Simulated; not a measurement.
Base system: BeSe in the zinc blende structure (space group F-43m, No. 216).

```yaml
crystal:
  lattice:
    - [0.00000, 2.58878, 2.58878]
    - [2.58878, 0.00000, 2.58878]
    - [2.58878, 2.58878, 0.00000]
  atoms:
    - { symbol: Be, position: [0.00000, 0.00000, 0.00000] }
    - { symbol: Se, position: [0.25000, 0.25000, 0.25000] }
```

Cartesian axes are those of the cell as printed.

Calculations: plane-wave PAW DFT at the PBE level (unnamed code 420 eV), scalar-relativistic without spin-orbit coupling.

Strains are applied to the cell and any free atomic positions relax.

One change was made to it. Results:

The energy goes up by 0.7 meV/atom; the electron mass changes from 0.90 mₑ along k, 0.27 mₑ across (at X) to 0.88 mₑ along k, 0.27 mₑ across (at X); the band gap drops by 0.10 eV, from 2.67 eV to 2.57 eV.

### Question
What was done to the base?
A. uniaxial strain ε_zz = −3.00 %
B. uniaxial strain ε_zz = +2.00 %
C. uniaxial strain ε_zz = +1.00 %
D. uniaxial strain ε_zz = −1.00 %
E. uniaxial strain ε_zz = −1.50 %

### Answer
D, uniaxial strain ε_zz = −1.00 %. For comparison, the band gap in the other runs: uniaxial strain ε_zz = −3.00 % gives 2.37 eV; uniaxial strain ε_zz = −1.50 % gives 2.52 eV; uniaxial strain ε_zz = +2.00 % gives 2.64 eV; uniaxial strain ε_zz = +1.00 % gives 2.66 eV.

Masses are band curvatures over ±0.01 Å⁻¹ around the edge. Along k means along the line from Γ to the band edge. Whether these cells are dynamically stable was not tested.
